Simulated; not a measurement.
Take AlP in the zinc blende structure (space group F-43m, No. 216) as the base.

```xyz
2
Lattice="0.0000 2.7393 2.7393 2.7393 0.0000 2.7393 2.7393 2.7393 0.0000" Properties=species:S:1:pos:R:3 pbc="T T T"
P      1.3697     1.3697     1.3697
Al     0.0000     0.0000     0.0000
```

Cartesian axes are those of the cell as printed.

The values are results of Kohn–Sham DFT with the r2SCAN functional, run with PAW and 500 eV plane waves, no SOC, not measurements.

For the base:

| Quantity | Result |
|---|---|
| Smallest direct gap | 3.91 eV |

Now apply this change: uniaxial stress, 1 GPa compression along x; all other stress components relax to zero.

### Question
What happens to the smallest direct gap and strain response?

### Answer
The smallest direct gap decreases by 0.02 eV, from 3.91 eV to 3.89 eV; the strain response (xx, yy, zz) amounts to (−1.10, +0.37, +0.37) %.

Beyond what the load breaks, stability against distortions was not tested.
